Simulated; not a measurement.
We consider antifluorite Li2Te, described by RPBE (PAW).

Settings: plane-wave cutoff 520 eV, 10×10×10 k mesh, Fermi–Dirac smearing 0.01 eV, scalar-relativistic PAW data made under PBE.

Properties against volume:

| V (Å³/atom) | P (GPa) | direct gap at Γ (eV) | smallest gap on the k mesh (eV) |
|---|---|---|---|
| 22.555 | 1.69 | 3.388 | 2.608 |
| 23.035 | 1.07 | 3.307 | 2.637 |
| 23.514 | 0.51 | 3.230 | 2.663 |
| 23.994 | 0.00 | 3.156 | 2.687 |
| 24.474 | -0.46 | 3.084 | 2.710 |
| 24.954 | -0.88 | 3.016 | 2.731 |
| 25.434 | -1.26 | 2.950 | 2.750 |

The fundamental gap (2.69 eV at the equilibrium volume, with added k points) lies elsewhere than Γ–Γ.

Spin–orbit coupling is not included; with these elements it can move the gap by several tenths of an eV or more.
